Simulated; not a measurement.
SnSe under a change: Sn → Ge

The reference is SnSe in the GeS type structure (space group Pnma, No. 62; a = 11.5358 Å, b = 4.1209 Å, c = 4.5782 Å; layered, stacked along the Cartesian x axis).

Now apply this change: full substitution Sn → Ge; the structure is relaxed again.

The values are results of DFT with r2SCAN+rVV10, PAW potentials and a 500 eV plane-wave cutoff, no SOC, not measurements. Γ-centred 3×9×7 mesh, Fermi–Dirac width 0.05 eV, for the changed cell.

| quantity | base | changed | shift |
|---|---|---|---|
| volume per atom | 27.20 Å³ | 23.67 Å³ | -3.53 Å³ |
| space group | Pnma (No. 62) | Pnma (No. 62) | – |
| band gap | 0.89 eV | 1.04 eV | +0.15 eV |
| gap character | indirect, k = (0, 0, 0.429) in the run's primitive reciprocal basis → Y–Γ (33 % along) | direct at Γ | – |
| width of the top valence band | 1.54 eV | 1.70 eV | +0.16 eV |
| hole mass | – | 0.67 mₑ along a, 2.6 mₑ along b, 1.6 mₑ along c (at Γ) | – |
| valence-band top at Γ (three highest levels, from the VBM) | – | 0.00, -0.93, -0.98 eV | – |

Final structure:

```xyz
8
Lattice="10.9676 0.0000 0.0000 0.0000 3.7983 0.0000 0.0000 0.0000 4.5461" Properties=species:S:1:pos:R:3 pbc="T T T"
Ge     6.8494     2.8487     2.8033
Ge     9.6020     0.9496     0.5303
Ge     4.1182     0.9496     1.7428
Ge     1.3656     2.8487     4.0158
Se     3.8580     2.8487     0.0455
Se     1.6258     0.9496     2.3185
Se     7.1096     0.9496     4.5006
Se     9.3418     2.8487     2.2276
```

Masses are band curvatures over ±0.01 Å⁻¹ around the edge. No phonon test of stability was made.
